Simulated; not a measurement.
Consider Mg$_{2}$Si (space group Fm-3m, No. 225; a = 6.364 Å). Axes: x, y, z lie along the cube axes.

Computed with plane-wave PAW DFT at the PBE level (unnamed code 420 eV), no spin-orbit coupling, earlier PAW set.

For the base:

| Property | Result |
|---|---|
| Valence-band top at Γ | 0.00, 0.00, 0.00 eV |
| Valley order | X along ⟨100⟩ 0.22 eV; L along ⟨111⟩ 1.24 eV; Γ 1.84 eV |
| Pressure | -0.01 GPa |
| Shortest interatomic distance | 2.756 Å |

The change: uniaxial strain ε_xx = +2.38 %, all other strain components held at zero; the atoms relax in the strained cell.

Task: What happens to the valence-band top at Γ?

Result: The valence-band top at Γ (three highest levels, from the VBM) goes from 0.00, 0.00, 0.00 eV to 0.00, 0.00, -0.10 eV.

Task: What does the calculation give for the valley order after the change?

Result: The valley order (the lowest conduction-band minima on the path, energy above the VBM, named in the base's zone) goes from X along ⟨100⟩ 0.22 eV; L along ⟨111⟩ 1.24 eV; Γ 1.84 eV to X along [010] 0.18 eV; X along [100] 0.28 eV; L along [111] 1.10 eV; Γ 1.66 eV.

Task: What does the calculation give for the pressure after the change?

Result: The pressure (mean of the normal stresses, compression positive) drops by 1.205 GPa to -1.21 GPa.

Task: What happens to the shortest interatomic distance?

Result: The shortest interatomic distance goes up by 0.022 Å to 2.778 Å.

The levels and masses belong to the bands next to the band gap. No phonon test of stability was made.
